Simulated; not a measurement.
A constructed model of the (100) surface of fcc Cu, a pseudomorphic layer of Co in the host's stacking (bottom of the slab: a bare face, its two planes held)

Method: PBE (plane waves to 420 eV, PAW).

Model: 7-atom slab, 11.1 Å thick at the start, 15x15x1 mesh, Fermi-Dirac 0.1 eV, dipole correction, 2 atoms held, the rest relaxed; start symmetry kept, larger cells not searched; spin-polarised, ending with about 1.9 μB a cell; orders that need a larger cell were not tried, no spin-orbit, no U. It is one candidate, not shown to be the stable structure of the face.

- work function of the top face: 4.82 eV
- energy released by relaxation: 0.096 eV
- magnetic moment of the cell: 1.87 μB
- cost: about 14 core-minutes (a rough figure)
